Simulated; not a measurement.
Step 5 of the relaxation of Ta interstitial in rock-salt TaN, charge 0: positions (Å) and forces (eV/Å). The numbers are results of PBE, PAW (plane waves to 420 eV), not measurements. 4×4×4 shifted k-points, no spin polarisation. The relaxation began from host sites. No random moves were made, so the site's symmetry is held. Other starts of this defect can end lower.

```
65
Lattice="8.8344 0.0000 0.0000 0.0000 8.8344 0.0000 0.0000 0.0000 8.8344" Properties=species:S:1:pos:R:3:forces:R:3 pbc="T T T"
Ta     0.0872     0.0872     0.0872   -0.5883   -0.5883   -0.5883
Ta     0.0386     2.0865     2.0865   -0.6626    0.3714    0.3714
Ta     2.0865     0.0386     2.0865    0.3714   -0.6626    0.3714
Ta     2.0865     2.0865     0.0386    0.3714    0.3714   -0.6626
N     -0.0785    -0.0785     2.3038    0.1974    0.1974    0.0908
N     -0.0785     2.3038    -0.0785    0.1974    0.0908    0.1974
N      2.3038    -0.0785    -0.0785    0.0908    0.1974    0.1974
N      2.1913     2.1913     2.1913   -0.5206   -0.5206   -0.5206
Ta     0.0169     0.0169     4.5244   -0.1246   -0.1246   -0.2690
Ta     0.0169     2.1014     6.6089   -0.1246    0.2690    0.1246
Ta     2.1014     0.0169     6.6089    0.2690   -0.1246    0.1246
Ta     1.8719     1.8719     4.7539    0.5479    0.5479   -0.5479
N     -0.0908    -0.0908     6.7166   -0.1881   -0.1881    0.1881
N     -0.1128     2.3087     4.3170    0.0656   -0.2540    0.2540
N      2.3087    -0.1128     4.3170   -0.2540    0.0656    0.2540
N      2.3087     2.3087     6.7385   -0.2540   -0.2540   -0.0656
Ta     0.0169     4.5244     0.0169   -0.1246   -0.2690   -0.1246
Ta     0.0169     6.6089     2.1014   -0.1246    0.1246    0.2690
Ta     1.8719     4.7539     1.8719    0.5479   -0.5479    0.5479
Ta     2.1014     6.6089     0.0169    0.2690    0.1246   -0.1246
N     -0.1128     4.3170     2.3087    0.0656    0.2540   -0.2540
N     -0.0908     6.7166    -0.0908   -0.1881    0.1881   -0.1881
N      2.3087     4.3170    -0.1128   -0.2540    0.2540    0.0656
N      2.3087     6.7385     2.3087   -0.2540   -0.0656   -0.2540
Ta     0.0386     4.5392     4.5392   -0.6626   -0.3714   -0.3714
Ta     0.0872     6.5386     6.5386   -0.5883    0.5883    0.5883
Ta     2.0865     4.5392     6.5871    0.3714   -0.3714    0.6626
Ta     2.0865     6.5871     4.5392    0.3714    0.6626   -0.3714
N     -0.0785     4.3219     6.7043    0.1974   -0.0908   -0.1974
N     -0.0785     6.7043     4.3219    0.1974   -0.1974   -0.0908
N      2.1913     4.4345     4.4345   -0.5206    0.5206    0.5206
N      2.3038     6.7043     6.7043    0.0908   -0.1974   -0.1974
Ta     4.5244     0.0169     0.0169   -0.2690   -0.1246   -0.1246
Ta     4.7539     1.8719     1.8719   -0.5479    0.5479    0.5479
Ta     6.6089     0.0169     2.1014    0.1246   -0.1246    0.2690
Ta     6.6089     2.1014     0.0169    0.1246    0.2690   -0.1246
N      4.3170    -0.1128     2.3087    0.2540    0.0656   -0.2540
N      4.3170     2.3087    -0.1128    0.2540   -0.2540    0.0656
N      6.7166    -0.0908    -0.0908    0.1881   -0.1881   -0.1881
N      6.7385     2.3087     2.3087   -0.0656   -0.2540   -0.2540
Ta     4.5392     0.0386     4.5392   -0.3714   -0.6626   -0.3714
Ta     4.5392     2.0865     6.5871   -0.3714    0.3714    0.6626
Ta     6.5386     0.0872     6.5386    0.5883   -0.5883    0.5883
Ta     6.5871     2.0865     4.5392    0.6626    0.3714   -0.3714
N      4.3219    -0.0785     6.7043   -0.0908    0.1974   -0.1974
N      4.4345     2.1913     4.4345    0.5206   -0.5206    0.5206
N      6.7043    -0.0785     4.3219   -0.1974    0.1974   -0.0908
N      6.7043     2.3038     6.7043   -0.1974    0.0908   -0.1974
Ta     4.5392     4.5392     0.0386   -0.3714   -0.3714   -0.6626
Ta     4.5392     6.5871     2.0865   -0.3714    0.6626    0.3714
Ta     6.5871     4.5392     2.0865    0.6626   -0.3714    0.3714
Ta     6.5386     6.5386     0.0872    0.5883    0.5883   -0.5883
N      4.4345     4.4345     2.1913    0.5206    0.5206   -0.5206
N      4.3219     6.7043    -0.0785   -0.0908   -0.1974    0.1974
N      6.7043     4.3219    -0.0785   -0.1974   -0.0908    0.1974
N      6.7043     6.7043     2.3038   -0.1974   -0.1974    0.0908
Ta     4.7539     4.7539     4.7539   -0.5479   -0.5479   -0.5479
Ta     4.5244     6.6089     6.6089   -0.2690    0.1246    0.1246
Ta     6.6089     4.5244     6.6089    0.1246   -0.2690    0.1246
Ta     6.6089     6.6089     4.5244    0.1246    0.1246   -0.2690
N      4.3170     4.3170     6.7385    0.2540    0.2540   -0.0656
N      4.3170     6.7385     4.3170    0.2540   -0.0656    0.2540
N      6.7385     4.3170     4.3170   -0.0656    0.2540    0.2540
N      6.7166     6.7166     6.7166    0.1881    0.1881    0.1881
Ta     3.3129     3.3129     3.3129    0.0000    0.0000    0.0000
```

The cell's energy here lies 0.56 eV above the relaxed end, reached after 9 steps.
